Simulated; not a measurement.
A periodic model of liquid or glassy (it is in mid-quench) silicon (Si₇₂): The frame is taken from the quench, at a set temperature of 1377 K (mean kinetic temperature of the ramp that ends there 1300 K), run with the CHGNet potential and a short-range wall. The volume is set by the preparation, not predicted. It is a model cell: composition and starting density were chosen by hand, and all elements were melted together. Levels lie close to the Fermi energy in this frame, and no moments were tried. The stretch lasted under a few ps.

```yaml
crystal:
  lattice:
    - [11.28568, 0.00000, 0.00000]
    - [0.00000, 11.28568, 0.00000]
    - [0.00000, 0.00000, 11.28568]
  atoms:
    - { symbol: Si, position: [0.03858, 0.01949, 0.67067] }
    - { symbol: Si, position: [0.21957, 0.81539, 0.43147] }
    - { symbol: Si, position: [0.17543, 0.26307, 0.69307] }
    - { symbol: Si, position: [0.22220, 0.96255, 0.10482] }
    - { symbol: Si, position: [0.63010, 0.25831, 0.89189] }
    - { symbol: Si, position: [0.75657, 0.91357, 0.03036] }
    - { symbol: Si, position: [0.71599, 0.61762, 0.86178] }
    - { symbol: Si, position: [0.97729, 0.64932, 0.41356] }
    - { symbol: Si, position: [0.76146, 0.59579, 0.36681] }
    - { symbol: Si, position: [0.21440, 0.57241, 0.69250] }
    - { symbol: Si, position: [0.78650, 0.02440, 0.21657] }
    - { symbol: Si, position: [0.46390, 0.03860, 0.98591] }
    - { symbol: Si, position: [0.83491, 0.73190, 0.55091] }
    - { symbol: Si, position: [0.55091, 0.87660, 0.33716] }
    - { symbol: Si, position: [0.86121, 0.88444, 0.35796] }
    - { symbol: Si, position: [0.37822, 0.43914, 0.87004] }
    - { symbol: Si, position: [0.90511, 0.19584, 0.18111] }
    - { symbol: Si, position: [0.53882, 0.52980, 0.77517] }
    - { symbol: Si, position: [0.05027, 0.80078, 0.83729] }
    - { symbol: Si, position: [0.13770, 0.13996, 0.51171] }
    - { symbol: Si, position: [0.23641, 0.08885, 0.81998] }
    - { symbol: Si, position: [0.48730, 0.68094, 0.46597] }
    - { symbol: Si, position: [0.25144, 0.62021, 0.29217] }
    - { symbol: Si, position: [0.72863, 0.85734, 0.80036] }
    - { symbol: Si, position: [0.23255, 0.70968, 0.89799] }
    - { symbol: Si, position: [0.83730, 0.37498, 0.09525] }
    - { symbol: Si, position: [0.09099, 0.51649, 0.17568] }
    - { symbol: Si, position: [0.77846, 0.20225, 0.38073] }
    - { symbol: Si, position: [0.39196, 0.78391, 0.28134] }
    - { symbol: Si, position: [0.14311, 0.97175, 0.29430] }
    - { symbol: Si, position: [0.35195, 0.29370, 0.01777] }
    - { symbol: Si, position: [0.89520, 0.71317, 0.73488] }
    - { symbol: Si, position: [0.68688, 0.11030, 0.03581] }
    - { symbol: Si, position: [0.45408, 0.82418, 0.64084] }
    - { symbol: Si, position: [0.54414, 0.04246, 0.75164] }
    - { symbol: Si, position: [0.11106, 0.70797, 0.08004] }
    - { symbol: Si, position: [0.81188, 0.03706, 0.75063] }
    - { symbol: Si, position: [0.43016, 0.66580, 0.11767] }
    - { symbol: Si, position: [0.92562, 0.44459, 0.29343] }
    - { symbol: Si, position: [0.95231, 0.21710, 0.70234] }
    - { symbol: Si, position: [0.19745, 0.78281, 0.67507] }
    - { symbol: Si, position: [0.51500, 0.03282, 0.53270] }
    - { symbol: Si, position: [0.15961, 0.42077, 0.83273] }
    - { symbol: Si, position: [0.55259, 0.10526, 0.22845] }
    - { symbol: Si, position: [0.14523, 0.32139, 0.02888] }
    - { symbol: Si, position: [0.35607, 0.13397, 0.14609] }
    - { symbol: Si, position: [0.84002, 0.50913, 0.72701] }
    - { symbol: Si, position: [0.34422, 0.03802, 0.65260] }
    - { symbol: Si, position: [0.61654, 0.21411, 0.67929] }
    - { symbol: Si, position: [0.10692, 0.98960, 0.93101] }
    - { symbol: Si, position: [0.99690, 0.26124, 0.37315] }
    - { symbol: Si, position: [0.73980, 0.07324, 0.55226] }
    - { symbol: Si, position: [0.65449, 0.87122, 0.52245] }
    - { symbol: Si, position: [0.92588, 0.07767, 0.96879] }
    - { symbol: Si, position: [0.85150, 0.73389, 0.97287] }
    - { symbol: Si, position: [0.42596, 0.50175, 0.56827] }
    - { symbol: Si, position: [0.52055, 0.73159, 0.85530] }
    - { symbol: Si, position: [0.39205, 0.84235, 0.03565] }
    - { symbol: Si, position: [0.47977, 0.29155, 0.51152] }
    - { symbol: Si, position: [0.24634, 0.31775, 0.46474] }
    - { symbol: Si, position: [0.60470, 0.69941, 0.04964] }
    - { symbol: Si, position: [0.00489, 0.42699, 0.64316] }
    - { symbol: Si, position: [0.52877, 0.48468, 0.01012] }
    - { symbol: Si, position: [0.15633, 0.31806, 0.23417] }
    - { symbol: Si, position: [0.16386, 0.54086, 0.48925] }
    - { symbol: Si, position: [0.97125, 0.76382, 0.21633] }
    - { symbol: Si, position: [0.80116, 0.37936, 0.86474] }
    - { symbol: Si, position: [0.02305, 0.92132, 0.49081] }
    - { symbol: Si, position: [0.58744, 0.27627, 0.32857] }
    - { symbol: Si, position: [0.43543, 0.20123, 0.83455] }
    - { symbol: Si, position: [0.66339, 0.43168, 0.20467] }
    - { symbol: Si, position: [0.83480, 0.59576, 0.16119] }
```

Calculation: PBE, scalar-relativistic without spin-orbit coupling (plane waves to 420 eV, PAW). Sampling: one k-point at (1/4, 1/4, 1/4); Fermi-Dirac width 0.1 eV; no spin polarisation. One k-point is coarse where levels lie close to the Fermi energy, as here: forces can move by some tenths of an eV/Å on a denser mesh.

Q: What static pressure (without the ions' kinetic part) does the frame have on this sampling and cutoff?

A: -17.6 kbar

Q: What forces act on the atoms?

A: 
```tsv
atom	Fx	Fy	Fz
Si1	-0.11	-0.25	0.87
Si2	-0.31	-0.39	-0.35
Si3	-0.01	-0.17	0.41
Si4	0.63	-0.10	-0.22
Si5	0.78	0.70	0.08
Si6	0.37	-0.30	-0.56
Si7	-0.35	-0.23	0.08
Si8	0.85	-0.13	-0.25
Si9	-0.19	-0.61	-0.41
Si10	0.52	-0.09	-0.28
Si11	-0.27	0.15	0.42
Si12	0.90	-0.20	-0.20
Si13	-0.36	0.52	-2.29
Si14	1.84	2.10	0.49
Si15	0.11	-0.04	0.20
Si16	-1.01	-0.09	-0.52
Si17	0.47	-0.58	-0.63
Si18	-0.44	-0.03	-1.06
Si19	0.25	0.95	0.56
Si20	-0.30	-0.23	-0.83
Si21	0.53	1.14	-0.79
Si22	-0.17	0.22	0.39
Si23	-0.38	-0.19	0.38
Si24	-0.98	-0.88	0.36
Si25	0.81	-0.26	0.14
Si26	-0.45	0.44	-0.44
Si27	0.39	0.26	-0.12
Si28	0.33	-0.38	0.06
Si29	-1.29	-0.64	0.61
Si30	-0.57	-0.16	1.40
Si31	-0.25	0.34	0.24
Si32	-0.23	-0.09	1.31
Si33	-0.90	0.32	0.01
Si34	0.11	-0.24	-0.04
Si35	-0.08	-2.23	0.89
Si36	0.64	-0.59	-0.67
Si37	0.99	0.81	-0.20
Si38	-2.30	-2.22	1.21
Si39	-0.10	0.67	0.63
Si40	-0.17	0.50	0.42
Si41	0.52	0.32	-0.05
Si42	-0.20	0.44	-0.99
Si43	0.09	0.42	-0.20
Si44	-0.10	-1.56	-0.50
Si45	-0.42	0.03	-0.40
Si46	0.02	-0.51	0.54
Si47	-0.02	1.40	-1.46
Si48	-0.39	-0.85	-0.45
Si49	0.59	1.25	-0.91
Si50	-0.80	-1.05	0.54
Si51	-0.55	-0.46	0.59
Si52	0.19	0.07	-0.30
Si53	0.55	-0.72	0.18
Si54	-1.23	0.49	0.45
Si55	0.94	-0.05	1.01
Si56	0.25	0.17	0.59
Si57	-0.14	0.84	-1.26
Si58	-0.64	0.70	-1.35
Si59	-0.82	0.29	0.06
Si60	0.62	0.41	0.05
Si61	3.15	0.65	-0.56
Si62	1.18	-0.38	-0.35
Si63	0.74	0.01	1.18
Si64	0.68	-0.30	0.54
Si65	-0.46	-0.47	-0.43
Si66	-0.81	0.04	1.39
Si67	-0.09	-1.55	2.09
Si68	-0.36	-0.47	-0.80
Si69	0.44	1.06	0.77
Si70	-1.32	0.86	0.13
Si71	-0.43	0.43	-0.56
Si72	-0.47	0.71	-0.83
```
(forces in eV/Å)
